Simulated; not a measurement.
A structure of Hf-slab on MoSSe (a run towards one local minimum of the spacing) (MoSSe trigonal-prismatic (1H); facing atoms over hollows or bridges; layers strained to one cell) off equilibrium:

```
CELL_PARAMETERS angstrom
      3.21714     0.00000     0.00000
     -1.60857     2.78612     0.00000
      0.00000     0.00000    31.65000
ATOMIC_POSITIONS crystal
  S  0.66667 0.33333 0.28436
  Mo 0.33333 0.66667 0.33270
  Se 0.66667 0.33333 0.38705
  Hf 0.00000 0.00000 0.47867
  Hf 0.66667 0.33333 0.55766
  Hf 0.00000 0.00000 0.63665
  Hf 0.66667 0.33333 0.71564
```

The numbers are results of PBE+D3(BJ) (plane waves to 420 eV, PAW), not measurements. No spin–orbit coupling; the runs are not spin-polarised. Its k-point mesh 15×15×1, Fermi–Dirac width 0.05 eV. A dipole correction is on.

Q: What forces act on the atoms (eV/Å, in the order given)?

A: 
```tsv
atom	Fx	Fy	Fz
S1	0.000	0.000	0.028
Mo2	0.000	0.000	-0.376
Se3	0.000	0.000	0.820
Hf4	0.000	0.000	0.105
Hf5	0.000	0.000	-0.789
Hf6	0.000	0.000	0.826
Hf7	0.000	0.000	-0.615
```
